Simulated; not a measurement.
Consider this model of hydrogenated amorphous silicon (Si₁₃₃H₁₀).

```xyz
143
Lattice="14.7573 0.3263 -0.0417 0.3263 13.4814 0.2724 -0.0417 0.2724 13.7744" Properties=species:S:1:pos:R:3 pbc="T T T"
Si     7.6810     5.2310     8.2462
Si    13.4569     7.5506     2.7951
Si    11.7412     9.4032     5.3347
Si     7.5673    13.4425    12.0703
Si     5.5945     2.6538     5.2095
Si    11.5332     2.1823    12.0391
Si     5.6263     4.4151    13.2070
Si     7.4739     7.2028    13.4860
Si    14.2046    12.4771     5.8424
Si    11.9274     2.9622     7.9652
Si     3.6347     5.1363     0.1195
Si     1.9579     7.8332     5.7969
Si     8.6307     1.2372     1.4743
Si     8.2246     4.3551     3.8442
Si     0.5309     5.9771     5.5954
Si     9.3539     7.7315     1.0721
Si     8.8503    13.6187     6.7706
Si    13.0744     8.4647    10.5048
Si     4.6835     0.8184     3.9697
Si    11.4098    11.2268     0.5140
Si    11.1038    11.6754     8.2894
Si     4.3393     7.4805    10.0766
Si     1.4232     9.2996     4.0661
Si    11.8825     6.3666    10.8952
Si     7.7625     9.8256    11.2301
Si    14.6208     7.2621     9.0767
Si     9.2116     2.0094     9.7691
Si     5.3453     8.6206     3.8751
Si     0.9264     3.7283     2.1814
Si     1.8786     4.5226     6.8057
Si     8.9228    12.6315     4.6578
Si     0.4064    13.5434     9.8895
Si     6.6155    10.2519     5.1510
Si    10.5147     3.7795    10.6156
Si     4.7669     2.2224    13.5102
Si    13.2703     3.8273     6.3028
Si     4.2746    11.0019    12.7916
Si     7.3140    13.0079     1.8095
Si     9.8068     5.9217     7.3542
Si    11.6733    12.1090     2.6742
Si     2.5713     8.9684     9.6199
Si     7.5994     8.0921     3.8760
Si    14.7149    10.9433     7.6732
Si     1.0905    12.5857    11.8929
Si     4.0030     8.6802    12.1358
Si     6.4632     4.4516    11.0202
Si     2.6952    11.3137     4.2911
Si     9.4599     2.5363    13.2842
Si     4.1478     7.1639     5.3684
Si    10.2967    10.7512     4.0168
Si     4.2008     5.0628    10.2985
Si     1.1001     2.7213    11.8229
Si    11.5706    11.6951    10.6973
Si     9.9675     5.5704    12.0453
Si     3.8630     7.0467     1.5467
Si    13.5493     6.1523     7.1869
Si     7.7364     2.3225    11.5474
Si    13.8337    11.7708     3.4718
Si     7.8830     6.3552    11.3091
Si    10.0987     0.4827     3.1265
Si    13.7883     9.4898     4.1282
Si     4.8512     2.1871     2.0823
Si     0.7071    11.9011     1.7893
Si     5.8281    13.4859    13.7812
Si     4.7242     0.3208     7.7444
Si    11.0653     9.1704    13.6469
Si     9.2240     6.3967     3.0934
Si     0.6384     2.5655     7.2987
Si     2.4766     1.2680     4.9666
Si    13.1626     8.2777    12.8924
Si     1.3025     2.0364     9.5384
Si     6.4888    12.3881     3.9269
Si     2.6966     1.2692    12.8529
Si     5.9182     7.8557     8.3866
Si    13.8045     4.1039     0.5719
Si    11.0090     0.5608    10.3994
Si     8.0120     2.9633     7.9534
Si     3.9026     4.6560     8.0064
Si     2.0782    13.3130     3.0606
Si     0.8664     0.2699     6.3135
Si     5.5005     8.0018     0.1729
Si     2.0115     8.5669     1.7893
Si     6.4684    10.2738    13.2806
Si    12.6820     0.9105     8.7750
Si     4.2229     5.7025     3.4897
Si     8.1528     9.9320     6.9241
Si     9.4713     8.2145     7.8931
Si     7.4951     4.7611     0.8329
Si    14.5272     8.5943     0.9486
Si     0.6345     1.8372     3.5636
Si    13.6224     6.0019    12.5127
Si     1.5720    12.2273     8.3502
Si    11.6872     5.7347     5.7816
Si     4.5535    10.8280     2.8966
Si     2.9433    10.6860     1.0764
Si    11.4875     5.1134     8.9030
Si     3.6292     2.7545     6.5283
Si     6.1455     4.9317     4.7233
Si     6.6131     1.4581     6.9097
Si     3.3089    11.2501     9.6345
Si    13.7417     2.4777    12.9353
Si     1.6523     8.5155    11.7880
Si     9.9885    10.2907    11.8337
Si     0.2169    10.4048    11.8105
Si    11.5833     6.2272     3.4097
Si     5.4734    11.6608     8.8501
Si    11.4339     9.4604     7.6295
Si    13.1653     3.0331     4.0284
Si    13.1268    11.9164    12.7873
Si     8.7799    11.8259     8.2434
Si     9.4148    12.1796    13.1301
Si     2.4208     4.7609    11.8861
Si    14.4379     5.4800     3.5318
Si     9.9423     2.0197     7.0302
Si     5.6232     5.9605     6.9172
Si     7.3945    11.9084    10.1904
Si    12.2847    13.3736     6.9612
Si     9.8831     4.4084     0.4936
Si    11.9483     4.2104     2.1513
Si    14.5344    13.6555    13.6536
Si     7.8788     8.0138     9.6574
Si    13.6168    10.6775     9.8299
Si     7.1763     2.8778     2.3259
Si     8.8772     9.5345     2.5561
Si     8.0394    10.9873     0.9656
Si    11.5388     1.3928     4.7743
Si     3.5111     1.1387     9.6152
Si     5.7817     9.9230     7.3369
Si     1.1007     8.5646     7.8684
Si     3.2663     3.9668     2.1423
Si     0.7863     6.3584    11.2738
Si     3.4139    12.8525    11.5171
Si     3.5494    13.0624     1.1904
H      8.9745     3.6665     4.9503
H     14.1017    10.0429     1.1421
H      2.8690     4.0135     5.5851
H     11.2508     8.0007     4.9987
H      4.4514     2.1288    10.2737
H     12.6362     8.6921     8.1312
H      4.2033    13.5080     6.7942
H     10.3932     2.4036     5.4088
H      6.9804     5.6762     1.9511
H      3.0506    11.4912     5.7480
```

These are PBE, scalar-relativistic without spin-orbit coupling (plane waves to 420 eV, PAW) values and carry that method's errors.

The cell was melted and quenched by ab initio molecular dynamics and then relaxed. The hot cell started wider than the set density and was brought back towards it in steps. It is a model cell: composition and starting density were chosen by hand, and all elements were melted together. No dispersion term was used. Its density started from a set value of 2.20 and ended at 2.27 g/cm³. The quench (nominally 1100 K/ps over its main leg) was far faster than any real one, so the model tends to hold more defects than a real film. One small periodic cell is one sample of the glass; other quenches scatter about these values. Volume and shape were free in the relaxation. On a 2×2×2 Γ-centred mesh force components of up to 0.19 eV/Å stay, since the relaxation ran on the zone centre alone.

Neighbours within Si-Si 2.70 Å, Si-H 1.76 Å, H-H 0.90 Å count as bonded.

Question: Give the coordination numbers, mean bond lengths and angles.

Answer: 
```yaml
Mean coordination of Si: 4.06 (2 with 3, 121 with 4, 10 with 5)
Mean coordination of H: 1.20 (8 with 1, 2 with 2)
Mean Si-Si bond: 2.397 Å (spread 0.063 Å, 264 counted)
Mean Si-H bond: 1.576 Å (spread 0.088 Å, 12 counted)
Bond angle at Si: mean 107.9°, spread 18.2°
```

Question: Which atoms depart from the most common coordination of their element?

Answer: Si1 has 3 (Si77 2.31 Å, Si39 2.41 Å, Si115 2.56 Å); Si30 has 5 (H136 1.65 Å, Si15 2.32 Å, Si78 2.36 Å, Si68 2.37 Å, Si97 2.50 Å); Si33 has 5 (Si128 2.36 Å, Si86 2.37 Å, Si28 2.43 Å, Si72 2.47 Å, Si42 2.69 Å); Si36 has 5 (Si10 2.31 Å, Si108 2.41 Å, Si56 2.50 Å, Si68 2.51 Å, Si93 2.53 Å); Si53 has 5 (Si76 2.36 Å, Si103 2.40 Å, Si122 2.44 Å, Si21 2.45 Å, Si109 2.62 Å); Si72 has 5 (Si38 2.36 Å, Si19 2.44 Å, Si33 2.47 Å, Si31 2.55 Å, Si94 2.69 Å); Si88 has 5 (H142 1.53 Å, Si7 2.38 Å, Si123 2.42 Å, Si118 2.44 Å, Si8 2.44 Å); Si95 has 5 (Si82 2.42 Å, Si94 2.43 Å, Si133 2.46 Å, Si37 2.48 Å, Si63 2.64 Å); Si97 has 5 (H136 1.75 Å, Si5 2.37 Å, Si78 2.42 Å, Si69 2.44 Å, Si30 2.50 Å); Si113 has 3 (Si15 2.34 Å, Si29 2.35 Å, Si2 2.41 Å; Si108 at 2.80 Å just beyond); Si115 has 5 (Si74 2.42 Å, Si78 2.42 Å, Si49 2.45 Å, Si98 2.48 Å, Si1 2.56 Å); Si132 has 5 (Si44 2.37 Å, Si37 2.41 Å, Si127 2.44 Å, Si100 2.47 Å, Si73 2.52 Å); H136 has 2 (Si30 1.65 Å, Si97 1.75 Å); H141 has 2 (Si126 1.65 Å, Si114 1.73 Å).
